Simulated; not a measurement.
The slab is C(100) 2x1 dimer surface, 2 rows of 3 dimers, 6 layers, bottom layer H-capped and fixed, every top atom capped by H; cell 10.1 x 7.5 Å; about 4 Å thick over the host's atoms, 24 atoms held. The numbers are results of PBE-D3(BJ) (plane waves to 420 eV, PAW), not measurements. Sampling: 1x2x1 k points. The slab states are spin-polarised. A thicker slab, a larger cell or a denser mesh can move such energies by a tenth of an eV or more. Energies are static: no zero-point or thermal part. Each state was relaxed from one prepared geometry.

End state of this step: CH3 abstracts H from the surface. Atoms near the product:

```
atom   x (Å)  y (Å)   z (Å)
-----  -----  -----  ------
H(14)  3.137  0.631   7.370
C(17)  2.713  3.144   6.358
H(30)  3.145  3.144   7.368
C(48)  6.096  0.626   6.362
C(50)  5.725  1.888   5.547
H(62)  8.165  0.629   7.372
H(63)  5.673  0.626   7.374
C(64)  6.114  3.144   6.285
C(65)  7.733  3.144   6.358
C(66)  5.725  4.400   5.547
H(78)  8.142  3.144   7.379
H(79)  5.650  2.853   8.732
C(80)  6.096  5.661   6.361
H(95)  5.673  5.660   7.374
C(a0)  5.575  2.490   9.766
H(a1)  4.549  2.159   9.964
H(a2)  5.839  3.294  10.462
H(a3)  6.262  1.648   9.906
```

Task: What energy does it take to move CH4 into the gas, one a cell, with the surface relaxed behind it, and what are its closest contacts before it leaves?

Result: 0.15 eV. Its closest contacts to the rest of the cell: H(79)...C(64) 2.51 Å, H(79)...H(63) 2.61 Å, H(a3)...H(63) 2.79 Å.
